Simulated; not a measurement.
# ZnS (P6₃mc, No. 186, 40 atoms in the cell; start mp-561286; a long-period polytype with 20 ZnS layers along c, not the two-layer wurtzite): properties by level of theory

| level (code) | equilibrium lattice constant a (Å) | c axis length (Å) | cohesive energy (eV/atom) |
|---|---|---|---|
| LDA | 3.744 | 61.182 | 3.72 |
| PBE | 3.849 | 62.878 | 2.91 |
| PBEsol | 3.787 | 61.873 | 3.30 |
| r²SCAN | 3.810 | 62.251 | 3.19 |
| r²SCAN+rVV10 | 3.795 | 62.015 | 3.35 |

Caveats: the relaxation could not lower the start's symmetry, so the cell can be a saddle point above a distorted one (LDA, PBE, PBEsol, r²SCAN, r²SCAN+rVV10). The program's density-functional and Hartree–Fock values are scalar-relativistic unless marked +SOC, with PAW data made under PBE.

Free atoms are spin-polarised, in the lowest state found; at levels without +SOC their spin–orbit coupling is left out.

A start named mp-… is a Materials Project structure, which need not be a measured phase.

The program is an electronic-structure code.
